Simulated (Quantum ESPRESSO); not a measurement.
Quantum ESPRESSO run on TiS2 (P-3m1, 3 atoms in the cell): self-consistent single point

Method of the run: PBE, SSSP 1.1.2 efficiency (PBE) pseudopotentials (plane waves; Quantum ESPRESSO 7.5).

The input file:

```fortran
&control
   calculation = 'scf'
   prefix = 'tis2'
   outdir = './work'
   pseudo_dir = './'
   tprnfor = .true.
   tstress = .true.
/
&system
   ibrav = 4
   A = 3.3397541118
   C = 5.5825800000
   nat = 3
   ntyp = 2
   ecutwfc = 50
   ecutrho = 400
   occupations = 'smearing'
   smearing = 'fd'
   degauss = 0.0073499
/
&electrons
   conv_thr = 1.0d-10
/
ATOMIC_SPECIES
Ti    47.8670  ti_pbe_v1.4.uspp.F.UPF
S     32.0600  s_pbe_v1.4.uspp.F.UPF
ATOMIC_POSITIONS angstrom
Ti    0.0000000000    0.0000000000    0.0000000000
S     0.0000000000    1.9282079355    1.3956450000
S     1.6698770559    0.9641039677    4.1869350000
K_POINTS automatic
11 11 6  0 0 0
```

Output, abridged:

```
     G-vector sticks info
     --------------------
     sticks:   dense  smooth     PW     G-vecs:    dense   smooth      PW
     Sum        1099     559    163                49129    17477    2925

     bravais-lattice index     =            4
     lattice parameter (alat)  =       6.3112  a.u.
     unit-cell volume          =     363.9076 (a.u.)^3
     number of atoms/cell      =            3
     number of atomic types    =            2
     number of electrons       =        24.00
     number of Kohn-Sham states=           16
     kinetic-energy cutoff     =      50.0000  Ry
     charge density cutoff     =     400.0000  Ry
     scf convergence threshold =      1.0E-10
     mixing beta               =       0.7000
     number of iterations used =            8  plain     mixing
     Exchange-correlation=  SLA  PW   PBX  PBC
                           (   1   4   3   4   0   0   0)

     crystal axes: (cart. coord. in units of alat)
               a(1) = (   1.000000   0.000000   0.000000 )
               a(2) = (  -0.500000   0.866025   0.000000 )
               a(3) = (   0.000000   0.000000   1.671554 )

     reciprocal axes: (cart. coord. in units 2 pi/alat)
               b(1) = (  1.000000  0.577350 -0.000000 )
               b(2) = (  0.000000  1.154701  0.000000 )
               b(3) = (  0.000000 -0.000000  0.598246 )

     ./ti_pbe_v1.4.uspp.F.UPF
     Pseudo is Ultrasoft + core correction, Zval = 12.0
     Using radial grid of  851 points,  6 beta functions with:
     Q(r) pseudized with  6 coefficients,  rinner =    1.000   1.000   1.000
                                                       1.000   1.000

     ./s_pbe_v1.4.uspp.F.UPF
     Pseudo is Ultrasoft + core correction, Zval =  6.0
     Using radial grid of  907 points,  6 beta functions with:
     Q(r) pseudized with  8 coefficients,  rinner =    1.300   1.300   1.300
                                                       1.300   1.300

     atomic species   valence    mass     pseudopotential
     Ti               12.00    47.86700     Ti( 1.00)
     S                 6.00    32.06000     S ( 1.00)

     12 Sym. Ops., with inversion, found

   Cartesian axes

     site n.     atom                  positions (alat units)
         1        Ti     tau(   1) = (   0.0000000   0.0000000   0.0000000  )
         2        S      tau(   2) = (   0.0000000   0.5773503   0.4178885  )
         3        S      tau(   3) = (   0.5000000   0.2886751   1.2536656  )

     number of k points=    84  Fermi-Dirac smearing, width (Ry)=  0.0073
                       cart. coord. in units 2pi/alat
        k(    1) = (   0.0000000   0.0000000   0.0000000), wk =   0.0027548
        k(    2) = (   0.0000000   0.0000000   0.0997076), wk =   0.0055096
        k(    3) = (   0.0000000   0.0000000   0.1994152), wk =   0.0055096
   [... 81 lines left out ...]

     Dense  grid:    49129 G-vectors     FFT dimensions: (  45,  45,  72)

     Smooth grid:    17477 G-vectors     FFT dimensions: (  30,  30,  48)

     Initial potential from superposition of free atoms

     starting charge      22.9999, renormalised to      24.0000

     negative rho (up, down):  1.294E-03 0.000E+00

     Self-consistent Calculation

     iteration #  1     ecut=    50.00 Ry     beta= 0.70
     Davidson diagonalization with overlap
     ethr =  1.00E-02,  avg # of iterations =  2.2

     Threshold (ethr) on eigenvalues was too large:
     Diagonalizing with lowered threshold

     Davidson diagonalization with overlap
     ethr =  7.32E-04,  avg # of iterations =  1.9

     negative rho (up, down):  1.168E-03 0.000E+00

     total energy              =    -167.64344925 Ry
     estimated scf accuracy    <       0.21643775 Ry

     iteration #  2     ecut=    50.00 Ry     beta= 0.70
     Davidson diagonalization with overlap
     ethr =  9.02E-04,  avg # of iterations =  2.7

     negative rho (up, down):  1.134E-03 0.000E+00

     total energy              =    -167.67846947 Ry
     estimated scf accuracy    <       0.16846128 Ry

     iteration #  3     ecut=    50.00 Ry     beta= 0.70
     Davidson diagonalization with overlap
     ethr =  7.02E-04,  avg # of iterations =  3.4

     negative rho (up, down):  8.263E-04 0.000E+00

     total energy              =    -167.68249837 Ry
     estimated scf accuracy    <       0.37707261 Ry

   [... 8 blocks of this kind left out ...]

     iteration # 12     ecut=    50.00 Ry     beta= 0.70
     Davidson diagonalization with overlap
     ethr =  8.78E-13,  avg # of iterations =  3.4

     negative rho (up, down):  6.865E-04 0.000E+00

     total energy              =    -167.72636331 Ry
     estimated scf accuracy    <          1.2E-10 Ry

     iteration # 13     ecut=    50.00 Ry     beta= 0.70
     Davidson diagonalization with overlap
     ethr =  4.97E-13,  avg # of iterations =  1.9

     negative rho (up, down):  6.865E-04 0.000E+00

     End of self-consistent calculation

          k = 0.0000 0.0000 0.0000 (  2165 PWs)   bands (ev):

   -48.7872 -25.0452 -24.9842 -24.9842  -5.4474  -3.5565   2.9767   5.7404
     5.7404   8.6791   8.8187   8.8187   9.2028   9.2028   9.6307  12.3920

          k = 0.0000 0.0000 0.0997 (  2154 PWs)   bands (ev):

   -48.7872 -25.0452 -24.9842 -24.9842  -5.3717  -3.7026   3.2691   5.7519
     5.7519   7.9824   8.7674   8.7674   9.1981   9.1981   9.9760  12.4794

   [... 82 blocks of this kind left out ...]

     the Fermi energy is     8.6383 ev

!    total energy              =    -167.72636331 Ry
     estimated scf accuracy    <          7.9E-13 Ry
     smearing contrib. (-TS)   =      -0.00129307 Ry
     internal energy E=F+TS    =    -167.72507024 Ry

     The total energy is F=E-TS. E is the sum of the following terms:
     one-electron contribution =     -74.62266473 Ry
     hartree contribution      =      46.13604979 Ry
     xc contribution           =     -35.02645395 Ry
     ewald contribution        =    -104.21200135 Ry

     convergence has been achieved in  13 iterations

     negative rho (up, down):  6.865E-04 0.000E+00

     Forces acting on atoms (cartesian axes, Ry/au):

     atom    1 type  1   force =     0.00000000   -0.00000000    0.00000000
     atom    2 type  2   force =     0.00000000    0.00000000    0.02341730
     atom    3 type  2   force =     0.00000000    0.00000000   -0.02341730

     Total force =     0.033117     Total SCF correction =     0.000002

     negative rho (up, down):  6.865E-04 0.000E+00
          total   stress  (Ry/bohr**3)                   (kbar)     P=       72.50
   0.00047500  -0.00000000   0.00000000           69.88       -0.00        0.00
  -0.00000000   0.00047500   0.00000000           -0.00       69.88        0.00
   0.00000000   0.00000000   0.00052851            0.00        0.00       77.75

   JOB DONE.
```

The run converged in 13 iterations.

The starting cell has typed, rounded lattice constants, without a prior relaxation at this level. Its lattice was rescaled by a random factor within 2.5 % of one. Spin polarisation is off, so a magnetic state, if there is one, cannot be reached. With a pressure of about 7 GPa the cell is away from its equilibrium volume at this level.

Cost on one core of a shared machine: roughly 90 s.
